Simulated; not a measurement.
L1₀ (CuAu-type) FePt: elastic constant C12 by level of theory

No measured value is used here.

Put these levels in order of the elastic constant C12 that they give for L1₀ (CuAu-type) FePt, with x and y along the edges of the primitive tetragonal cell (not the face-centred one), smallest first: LDA, PBE, PBEsol.

PBE (77.9 GPa), PBEsol (85.1 GPa), LDA (95.7 GPa)

Unless a cell is named, each level is at its own relaxed cell (LDA 13.03, PBE 14.02, PBEsol 13.42 Å³/atom).

Spin-polarised runs: PBEsol (parallel moments), PBE (parallel moments), LDA (parallel moments). Density-functional levels without +SOC have no spin–orbit coupling. Each level is taken at its own relaxed cell. The program's density-functional and Hartree–Fock values are scalar-relativistic unless marked +SOC, with PAW data made under PBE.
